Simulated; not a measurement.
LuPd3: pressure series

Consider LuPd3 in the Cu3Au type structure (space group Pm-3m, No. 221; a = 4.050 Å).

Cell and atoms are relaxed at each pressure.

Method: r2SCAN/PAW, scalar-relativistic without spin-orbit coupling.

Two rows of this table had their results exchanged by mistake.

```json
[
 {"pressure": "pressure −2 GPa", "volume per atom (Å³)": "16.84", "shortest distance (Å)": "2.877", "band gap": "zero"},
 {"pressure": "pressure −1 GPa", "volume per atom (Å³)": "16.72", "shortest distance (Å)": "2.870", "band gap": "zero"},
 {"pressure": "pressure 3 GPa", "volume per atom (Å³)": "16.29", "shortest distance (Å)": "2.845", "band gap": "zero"},
 {"pressure": "pressure 7 GPa", "volume per atom (Å³)": "15.91", "shortest distance (Å)": "2.823", "band gap": "zero"},
 {"pressure": "pressure 15 GPa", "volume per atom (Å³)": "12.15", "shortest distance (Å)": "2.581", "band gap": "zero"},
 {"pressure": "pressure 30 GPa", "volume per atom (Å³)": "14.40", "shortest distance (Å)": "2.731", "band gap": "zero"},
 {"pressure": "pressure 50 GPa", "volume per atom (Å³)": "13.55", "shortest distance (Å)": "2.676", "band gap": "zero"},
 {"pressure": "pressure 75 GPa", "volume per atom (Å³)": "12.76", "shortest distance (Å)": "2.623", "band gap": "zero"},
 {"pressure": "pressure 100 GPa", "volume per atom (Å³)": "15.29", "shortest distance (Å)": "2.786", "band gap": "zero"}
]
```

**Question.** Which two?

**Answer.** The rows for pressure 15 GPa and pressure 100 GPa: the volume has to fall steadily with pressure, so 15.29 Å³ belongs to pressure 15 GPa and 12.15 Å³ to pressure 100 GPa.

Load acts through the strain it causes; cell and atoms are relaxed under it. No phonon test of stability was made. Competing high-pressure phases were not computed. All final runs are without spin polarisation.
